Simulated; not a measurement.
TiAl: pressure series

Start from TiAl (space group P4/mmm, No. 123; a = 2.8243 Å, c = 4.0708 Å).

Cell and atoms are relaxed at each pressure.

Levels (PAW): PBE (420 eV, no spin-orbit coupling); r2SCAN (500 eV, no SOC); PBE+SOC (420 eV, spin-orbit coupling included).

Pressures by level, all at the geometries relaxed with PBE:

```tsv
case	PBE	r2SCAN	PBE+SOC
base	0.0 GPa	-1.3 GPa	0.0 GPa
pressure −2 GPa	-2.0 GPa	-3.4 GPa	-2.0 GPa
pressure 1.8 GPa	1.8 GPa	0.5 GPa	1.8 GPa
pressure 9 GPa	9.0 GPa	7.9 GPa	9.0 GPa
pressure 18 GPa	18.0 GPa	17.0 GPa	18.0 GPa
pressure 30 GPa	30.0 GPa	29.3 GPa	30.0 GPa
pressure 45 GPa	45.0 GPa	44.5 GPa	45.0 GPa
pressure 60 GPa	60.0 GPa	59.7 GPa	60.0 GPa
```

Single points use the geometry relaxed with PBE. Their cutoffs differ, which shifts pressures a little. Differences between runs with and without spin-orbit coupling are approximate. Load acts through the strain it causes; cell and atoms are relaxed under it. Stability against distortions was not tested. No other phases were tried under pressure. The runs without spin-orbit coupling are not spin-polarised.
